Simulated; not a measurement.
The parent structure is TlBr in the CsCl type structure (space group Pm-3m, No. 221; a = 3.915 Å). Axes: x, y, z lie along the cube axes.

Perturbation: tensile biaxial strain of 1.25 % in the plane normal to [111], as in epitaxy on a mismatched substrate; the out-of-plane cell vector and the atoms relax.

Level of theory: PBEsol (PAW, spin-orbit coupling left out).

Task: Give the band edges at the high-symmetry points of the new zone, measured from its valence-band maximum.

Result: 
| point | valence edge (eV) | conduction edge (eV) |
|---|---|---|
| Γ | -1.46 | 6.75 |
| L | 0.00 | 1.62 |
| T | -2.07 | 1.82 |
| P₀ | -2.10 | 1.84 |
| P₂ | -2.10 | 1.84 |
| F | -0.86 | 4.76 |

The gap is 1.62 eV, direct at L.

Spin-orbit coupling, missing from the scalar runs, can matter with Tl. No phonon test of stability was made. Labels are those of the standard path for the cell's own space group.
